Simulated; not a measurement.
Start of a relaxation of TaS2 on TaS2 (TaS2 trigonal-prismatic (1H); facing S atop S, which symmetry holds and which is mostly a maximum against sliding):

```
CELL_PARAMETERS angstrom
      3.31285     0.00000     0.00000
     -1.65642     2.86901     0.00000
      0.00000     0.00000    27.38000
ATOMIC_POSITIONS crystal
  S  0.66667 0.33333 0.32871
  Ta 0.33333 0.66667 0.38605
  S  0.66667 0.33333 0.44339
  S  0.66667 0.33333 0.55661
  Ta 0.00000 0.00000 0.61395
  S  0.66667 0.33333 0.67129
```

Computed with PBE (plane waves to 420 eV, PAW). Scalar-relativistic, without spin–orbit coupling; the runs are not spin-polarised. Its k-point mesh 15×15×1, Fermi–Dirac width 0.05 eV. A dipole correction is on.

Without a dispersion term the force test is met over a range of spacings. Held fixed: the whole cell; free forces relaxed under 0.012 eV/Å.

### Question
What does it relax into, and how much energy is released?

### Answer
The energy falls by 0.114 eV, and the end has space group P-3m1, which the start had and the run cannot lower; the largest move of an atom within the cell is 0.603 Å (S6).

```
CELL_PARAMETERS angstrom
      3.31285     0.00000     0.00000
     -1.65642     2.86901     0.00000
      0.00000     0.00000    27.38000
ATOMIC_POSITIONS crystal
  S  0.66667 0.33333 0.30670
  Ta 0.33333 0.66667 0.36411
  S  0.66667 0.33333 0.42150
  S  0.66667 0.33333 0.57850
  Ta 0.00000 0.00000 0.63589
  S  0.66667 0.33333 0.69330
```
